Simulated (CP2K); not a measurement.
**Several settings converged on LiI (rock salt with Li moved slightly off its site, hence I4mm; 2 atoms in the cell)**

```
LiI
1.0
    4.27807     0.00000     0.00000
    2.13903     3.70491     0.00000
    2.13903     1.23497     3.49303
Li I
1 1
Cartesian
  0.03535   0.02041  -0.02887
  4.27807   2.46994   1.74651
```

Base method: PBE, GPW, DZVP-MOLOPT-SR-GTH basis, GTH-PBE potentials (GTH_POTENTIALS) run with CP2K 2026.2.

Base settings: CUTOFF = 400 Ry; REL_CUTOFF = 50 Ry; SMEAR/METHOD = FERMI_DIRAC; ELECTRONIC_TEMPERATURE = 580.23 K; KPOINTS/SCHEME = MONKHORST-PACK 3 3 3; XC_FUNCTIONAL = PBE; Li/BASIS_SET = DZVP-MOLOPT-SR-GTH-q3; Li/POTENTIAL = GTH-PBE-q3; I/BASIS_SET = DZVP-MOLOPT-SR-GTH-q7; I/POTENTIAL = GTH-PBE-q7.

**The setting basis**

Level: DFT PBE, GPW, GTH-PBE potentials, taken from GTH_POTENTIALS for the MOLOPT-SR sets and from POTENTIAL_UZH for the MOLOPT-PBE sets.

Moved along: ADDED_MOS, Li/BASIS_SET, I/BASIS_SET.

The second cell is the first with its lattice scaled by 0.98.

The mesh stays at the base's, so the ladder's end is converged at best in this setting alone.

The sets are ordered by size and need not be nested.

Only quantities that move along the ladder and can be compared are tabulated; the gap is left out on so coarse a mesh.

```tsv
basis (functions)	energy of the compressed cell less the first (meV/atom)	pressure (GPa)	largest difference of a force vector from the last step's (eV/Å)
SZV-MOLOPT-SR-GTH-q3; SZV-MOLOPT-SR-GTH-q7 (6)	46.79	3.56	0.021
DZVP-MOLOPT-PBE-GTH-q3; DZVP-MOLOPT-PBE-GTH-q7 (19)	16.48	0.86	0.003
DZVP-MOLOPT-SR-GTH-q3; DZVP-MOLOPT-SR-GTH-q7 (19)	15.80	0.82	0.001
TZVP-MOLOPT-PBE-GTH-q3; TZVP-MOLOPT-PBE-GTH-q7 (24)	15.64	0.81	0.003
TZVP-MOLOPT-SR-GTH-q3; TZVP-MOLOPT-SR-GTH-q7 (24)	16.93	0.92	0.001
TZV2P-MOLOPT-SR-GTH-q3; TZV2P-MOLOPT-SR-GTH-q7 (32)	14.92	0.75	0.001
TZV2P-MOLOPT-PBE-GTH-q3; TZV2P-MOLOPT-PBE-GTH-q7 (44)	13.06	0.58	0.000
```

Coarsest basis (functions) that holds the forces within 0.005 eV/Å of the last step, with all finer ones: DZVP-MOLOPT-PBE-GTH-q3; DZVP-MOLOPT-PBE-GTH-q7 (19); the step before is off by 0.021 eV/Å.

Coarsest basis (functions) that holds the energy of the compressed cell less the first within 2 meV/atom: not settled: the last two steps still differ by 1.9 meV/atom, over half the tolerance, so the ladder does not show it.

Coarsest basis (functions) that holds the pressure within 1 GPa of the last step, with all finer ones: DZVP-MOLOPT-PBE-GTH-q3; DZVP-MOLOPT-PBE-GTH-q7 (19); the step before is off by 3.0 GPa.

Two neighbours can agree and both be off: DZVP-MOLOPT-SR-GTH-q3; DZVP-MOLOPT-SR-GTH-q7 (19) and TZVP-MOLOPT-PBE-GTH-q3; TZVP-MOLOPT-PBE-GTH-q7 (24) differ by 0.16 meV/atom in the energy of the compressed cell less the first, yet lie about 2.6 meV/atom from the last step.

**The setting eps default**

The mesh stays at the base's, so the ladder's end is converged at best in this setting alone.

Only quantities that move along the ladder and can be compared are tabulated; the gap is left out on so coarse a mesh.

| EPS_DEFAULT | free energy less the last step's (meV/atom) | pressure (GPa) |
|---|---|---|
| 1e-07 | -10.03 | 0.09 |
| 1e-08 | -0.63 | 0.78 |
| 1e-10 | 0.05 | 0.82 |
| 1e-12 | 0.00 | 0.82 |
| 1e-14 | 0.00 | 0.82 |

Coarsest EPS_DEFAULT that holds the pressure within 0.5 GPa of the last step, with all finer ones: 1e-08; the step before is off by 0.73 GPa.

Coarsest EPS_DEFAULT that holds the free energy within 2 meV/atom of the last step, with all finer ones: 1e-08; the step before is off by 10 meV/atom.

On the base run: the starting cell has typed, rounded lattice constants, without a prior relaxation at this level. Its lattice was rescaled by up to half a per cent. One atom was moved a little off its site on purpose. Values carry the incompleteness of an atom-centred basis.
